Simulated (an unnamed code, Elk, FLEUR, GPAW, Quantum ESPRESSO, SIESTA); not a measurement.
# LiFeAs (P4/nmm, 6 atoms in the cell) computed with different codes at matched settings

Self-consistent single point, at a second geometry (lattice scaled by 0.98). First geometry:

```yaml
crystal:
  lattice:
    - [3.67266, 0.00000, 0.00000]
    - [0.00000, 3.67266, 0.00000]
    - [0.00000, 0.00000, 6.57666]
  atoms:
    - { symbol: Li, position: [0.50000, 0.00000, 0.84347] }
    - { symbol: Li, position: [0.00000, 0.50000, 0.15653] }
    - { symbol: Fe, position: [0.00000, 0.00000, 0.50000], spin: 4.0 }
    - { symbol: Fe, position: [0.50000, 0.50000, 0.50000], spin: 4.0 }
    - { symbol: As, position: [0.50000, 0.00000, 0.24916] }
    - { symbol: As, position: [0.00000, 0.50000, 0.75084] }
```
(The spins are starting values, not results.)

Shared settings, as the unnamed code writes them: kpoints.mp_grid.grid = 5 5 3; scf.occupations.method = fermi_dirac; scf.occupations.width = 0.1 eV. Potentials and cutoffs stand in the table.

```tsv
code	model	ΔF from the first geometry (meV/atom)	pressure (GPa)	largest force (eV/Å)	size of the net moment (μB/atom)	cutoff
Elk	PBEsol, all-electron FP-LAPW, Elk's shipped species files, APW+lo basis with extra local orbitals	–	–	–	0.56	rgkmax 7.5
GPAW	PBEsol, GPAW PAW datasets PBEsol (made by gpaw-setup)	-16.6	-0.61	0.548	0.56	800 eV
Quantum ESPRESSO	PBEsol, PseudoDojo standard norm-conserving (PBESOL) pseudopotentials	-18.3	-1.00	0.530	0.60	90 Ry
FLEUR	PBEsol, all-electron FLAPW (FLEUR), scalar-relativistic valence	-20.2	–	0.638	0.56	Kmax 4 1/bohr
unnamed code	PBEsol, PAW files made with PBE	-22.0	-1.60	0.690	0.57	default
SIESTA	GGA PBEsol, numerical atomic orbitals DZP, PseudoDojo PBEsol standard norm-conserving potentials (rewritten from UPF to PSML)	-12.2	-0.01	0.029	0.61	grid 300 Ry
```

Size of the force on each atom (eV/Å): Sizes of forces hide their directions.

| code | Li1 | Li2 | Fe3 | Fe4 | As5 | As6 |
|---|---|---|---|---|---|---|
| GPAW | 0.047 | 0.047 | 0.000 | 0.000 | 0.548 | 0.548 |
| Quantum ESPRESSO | 0.032 | 0.032 | 0.000 | 0.000 | 0.530 | 0.530 |
| FLEUR | 0.058 | 0.058 | 0.000 | 0.000 | 0.638 | 0.638 |
| unnamed code | 0.056 | 0.056 | 0.000 | 0.000 | 0.690 | 0.690 |
| SIESTA | 0.026 | 0.026 | 0.000 | 0.000 | 0.029 | 0.029 |

A dash marks a value that a program does not give, or that is left out as unsure.

All runs start with parallel Fe moments and end ferromagnetic. Other magnetic orders were not searched systematically, so this need not be the lowest state; real LiFeAs shows no magnetic order.

The spread over the programs that give each value: ΔF from the first geometry within 9.8 meV/atom; pressure within 1.59 GPa; largest force within 0.661 eV/Å; size of the net moment within 0.05 μB/atom.

SIESTA uses small atom-centred bases, whose incompleteness enters pressures, forces and empty levels differently from a plane-wave cutoff. Elk and FLEUR treat all electrons, but the usual bases taken here (sphere radii, linearisation, local orbitals, empty states) were not tested for convergence, so the values are no reference for the others. The unnamed code's pressure is given at a fixed set of plane waves, as the other plane-wave codes print theirs; with its correction for the finite basis it is -1.53 GPa. In the force vectors, FLEUR (by 0.090), the unnamed code (by 0.142) and SIESTA (by 0.577) lie more than 0.08 eV/Å from the median of the plane-wave programs.

The shared mesh is coarse (it stands for a supercell whose shortest vector is 18 Å), so the values are not converged in it.

The starting cell comes from a database of computed structures (which also holds hypothetical and non-ambient phases and stackings), without a prior relaxation at this level. For this run, on top of that: lattice scaled by 0.98.

Keys are those of the unnamed code.
